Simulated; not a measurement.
**How far PBE and PBEsol part for KCl, isotropic strain −5.50 %**

Take KCl in the rock salt structure (space group Fm-3m, No. 225; a = 6.381 Å) as the base.

(Cell as relaxed with PBE.)

Levels (PAW): PBE (420 eV, no spin-orbit coupling); PBEsol (420 eV, no SOC).

Each level relaxes its own structure.

```json
[
 {"base": "volume per atom", "PBE": "32.48 Å³", "PBEsol": "30.43 Å³"},
 {"base": "lattice parameter a", "PBE": "6.381 Å", "PBEsol": "6.244 Å"},
 {"base": "band gap", "PBE": "5.05 eV", "PBEsol": "5.10 eV"}
]
```

It is then changed as follows: every lattice vector is shortened by 5.50 %, atoms relaxed at fixed cell.

| quantity | PBE | PBEsol |
|---|---|---|
| shift of the gap caused by the change | +0.62 eV | +0.62 eV |
| pressure | 41.6 kbar | 47.8 kbar |
| band gap | 5.67 eV | 5.72 eV |
| energy relative to the base (free energy F) | +56 meV/atom | +60 meV/atom |

PBE's pressure lies 6.13 kbar below PBEsol's; PBE's band gap lies 0.055 eV below PBEsol's; PBE's energy relative to the base lies 3.9 meV/atom below PBEsol's; the two agree on the shift of the gap caused by the change. Neither level is exact; PBEsol is the comparison here, not a measurement.

Whether these cells are dynamically stable was not tested.
